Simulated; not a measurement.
A geometry from early in the relaxation of Cl on the 1x1 (0001) surface of hcp Ru, one in a 3x3 cell, started at the site 'hollow Ru-Ru-Ru'.

```yaml
crystal:
  lattice:
    - [8.16420, 0.00000, 0.00000]
    - [-4.08210, 7.07041, 0.00000]
    - [0.00000, 0.00000, 25.50000]
  atoms:
    - { symbol: Ru, position: [0.22222, 0.11111, 0.37633] }
    - { symbol: Ru, position: [0.22222, 0.44444, 0.37633] }
    - { symbol: Ru, position: [0.22222, 0.77778, 0.37633] }
    - { symbol: Ru, position: [0.55556, 0.11111, 0.37633] }
    - { symbol: Ru, position: [0.55556, 0.44444, 0.37633] }
    - { symbol: Ru, position: [0.55556, 0.77778, 0.37633] }
    - { symbol: Ru, position: [0.88889, 0.11111, 0.37633] }
    - { symbol: Ru, position: [0.88889, 0.44444, 0.37633] }
    - { symbol: Ru, position: [0.88889, 0.77778, 0.37633] }
    - { symbol: Ru, position: [0.11111, 0.22222, 0.45766] }
    - { symbol: Ru, position: [0.11111, 0.55556, 0.45766] }
    - { symbol: Ru, position: [0.11111, 0.88889, 0.45766] }
    - { symbol: Ru, position: [0.44444, 0.22222, 0.45766] }
    - { symbol: Ru, position: [0.44444, 0.55556, 0.45766] }
    - { symbol: Ru, position: [0.44444, 0.88889, 0.45766] }
    - { symbol: Ru, position: [0.77778, 0.22222, 0.45766] }
    - { symbol: Ru, position: [0.77778, 0.55556, 0.45766] }
    - { symbol: Ru, position: [0.77778, 0.88889, 0.45766] }
    - { symbol: Ru, position: [0.22328, 0.11164, 0.54222] }
    - { symbol: Ru, position: [0.22269, 0.44538, 0.54272] }
    - { symbol: Ru, position: [0.22269, 0.77731, 0.54272] }
    - { symbol: Ru, position: [0.55542, 0.11084, 0.54223] }
    - { symbol: Ru, position: [0.55542, 0.44458, 0.54223] }
    - { symbol: Ru, position: [0.55461, 0.77731, 0.54272] }
    - { symbol: Ru, position: [0.88836, 0.11164, 0.54222] }
    - { symbol: Ru, position: [0.88916, 0.44458, 0.54223] }
    - { symbol: Ru, position: [0.88836, 0.77672, 0.54222] }
    - { symbol: Ru, position: [0.11194, 0.22389, 0.62415] }
    - { symbol: Ru, position: [0.11070, 0.55535, 0.62340] }
    - { symbol: Ru, position: [0.11194, 0.88806, 0.62415] }
    - { symbol: Ru, position: [0.44908, 0.22454, 0.62317] }
    - { symbol: Ru, position: [0.44465, 0.55535, 0.62340] }
    - { symbol: Ru, position: [0.44465, 0.88930, 0.62340] }
    - { symbol: Ru, position: [0.77546, 0.22454, 0.62317] }
    - { symbol: Ru, position: [0.77546, 0.55092, 0.62317] }
    - { symbol: Ru, position: [0.77611, 0.88806, 0.62415] }
    - { symbol: Cl, position: [0.00000, 0.00000, 0.70042] }
```

Model: 37-atom slab, 6.3 Å thick at the start under the adsorbate (thin: gaps and levels are the slab's own), 4x4x1 mesh, Fermi-Dirac 0.1 eV, dipole correction, one frame; start symmetry kept, larger cells not searched; no spin, no spin-orbit, no U, no dispersion correction.

**Question.** Which of the free atoms feel forces over three tenths of the largest in PBE run with an electronic-structure code, and what are they? Held atoms (counted from 1): 1, 2, 3, 4, 5, 6, 7, 8, 9, 10, 11, 12, 13, 14, 15, 16, 17, 18.

**Answer.** 

| atom | Fx (eV/Å) | Fy | Fz |
|---|---|---|---|
| Cl37 | 0.00 | 0.00 | -0.17 |
| Ru28 | 0.00 | -0.10 | 0.08 |
| Ru30 | -0.09 | 0.05 | 0.08 |
| Ru36 | 0.09 | 0.05 | 0.08 |
| Ru19 | -0.09 | -0.05 | -0.04 |
| Ru25 | 0.09 | -0.05 | -0.04 |
| Ru27 | 0.00 | 0.10 | -0.04 |
| Ru20 | 0.00 | -0.05 | -0.06 |
| Ru21 | -0.05 | 0.03 | -0.06 |
| Ru24 | 0.05 | 0.03 | -0.06 |
| Ru31 | 0.01 | 0.01 | 0.06 |
| Ru34 | -0.01 | 0.01 | 0.06 |
| Ru35 | 0.00 | -0.01 | 0.06 |
